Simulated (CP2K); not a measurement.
Several settings converged on InN (P3m1, 4 atoms in the cell)

```
CELL_PARAMETERS angstrom
      3.52230     0.00000     0.00000
     -1.76115     3.05040     0.00000
      0.00000     0.00000     5.67150
ATOMIC_POSITIONS crystal
  In 0.66667 0.33333 0.50882
  In 0.33333 0.66667 0.00000
  N  0.66667 0.33333 0.87900
  N  0.33333 0.66667 0.37900
```

Base method: PBE, GPW, DZVP-MOLOPT-SR-GTH basis, GTH-PBE potentials (GTH_POTENTIALS) run with CP2K.

Base settings: CUTOFF = 500 Ry; REL_CUTOFF = 50 Ry; SMEAR/METHOD = FERMI_DIRAC; ELECTRONIC_TEMPERATURE = 580.23 K; KPOINTS/SCHEME = MONKHORST-PACK 3 3 2; GAMMA_CENTERED = T; XC_FUNCTIONAL = PBE; In/BASIS_SET = DZVP-MOLOPT-SR-GTH; In/POTENTIAL = GTH-PBE-q13; N/BASIS_SET = DZVP-MOLOPT-SR-GTH.

**The cutoff of the density grid**

The mesh stays at the base's, so the ladder's end is converged at best in this setting alone.

Only quantities that move along the ladder and can be compared are tabulated.

```tsv
CUTOFF	free energy less the last step's (meV/atom)	largest difference of a force vector from the last step's (eV/Å)
220 Ry	0.85	0.018
450 Ry	-0.08	0.016
500 Ry	0.03	0.013
1200 Ry	0.00	0.000
```

Coarsest CUTOFF that holds the forces within 0.01 eV/Å: not settled: the last two steps still differ by 0.013 eV/Å, over half the tolerance, so the ladder does not show it.

Coarsest CUTOFF that holds the free energy within 0.5 meV/atom of the last step, with all finer ones: 450 Ry; the step before is off by 0.85 meV/atom.

**The setting basis**

Level: DFT PBE, GPW, GTH-PBE potentials, taken from GTH_POTENTIALS for the two MOLOPT-SR-GTH sets and from POTENTIAL_UZH for the three MOLOPT-PBE-GTH sets.

Moved along: In/BASIS_SET, N/BASIS_SET.

The second cell is the first with its lattice scaled by 0.98.

The mesh stays at the base's, so the ladder's end is converged at best in this setting alone.

The sets are ordered by size and need not be nested.

Only quantities that move along the ladder and can be compared are tabulated.

| basis (functions) | energy of the compressed cell less the first (meV/atom) | pressure (GPa) | largest difference of a force vector from the last step's (eV/Å) |
|---|---|---|---|
| SZV-MOLOPT-SR-GTH (26) | 114.07 | 14.75 | 0.225 |
| DZVP-MOLOPT-PBE-GTH-q13; DZVP-MOLOPT-PBE-GTH-q5 (76) | 89.70 | 10.75 | 0.009 |
| DZVP-MOLOPT-SR-GTH (76) | 88.96 | 10.61 | 0.010 |
| TZVP-MOLOPT-PBE-GTH-q13; TZVP-MOLOPT-PBE-GTH-q5 (102) | 88.01 | 10.45 | 0.006 |
| TZV2P-MOLOPT-PBE-GTH-q13; TZV2P-MOLOPT-PBE-GTH-q5 (140) | 87.24 | 10.32 | 0.000 |

Coarsest basis (functions) that holds the pressure within 1 GPa of the last step, with all finer ones: DZVP-MOLOPT-PBE-GTH-q13; DZVP-MOLOPT-PBE-GTH-q5 (76); the step before is off by 4.4 GPa.

State of the energy of the compressed cell less the first at the end of the ladder: still drifting one way, by 1.7 meV/atom over the last two steps, so the last step is no safe reference.

On the base run: the starting cell has typed, rounded lattice constants, without a prior relaxation at this level. Its lattice was rescaled by up to half a per cent. One atom was moved a little off its site on purpose. Values carry the incompleteness of an atom-centred basis. In the base run, with a pressure of about 11 GPa the cell is away from its equilibrium volume at this level. The run gives no clean gap (levels at the Fermi energy touch, overlap or are partly filled at this smearing), which alone does not show that the compound is a metal. Without a gap this mesh is coarse (it stands for a supercell whose shortest vector is 11 Å).

Left out of this page: 3 runs of the series unsound by tests on forces, stress, charge or solver warnings.
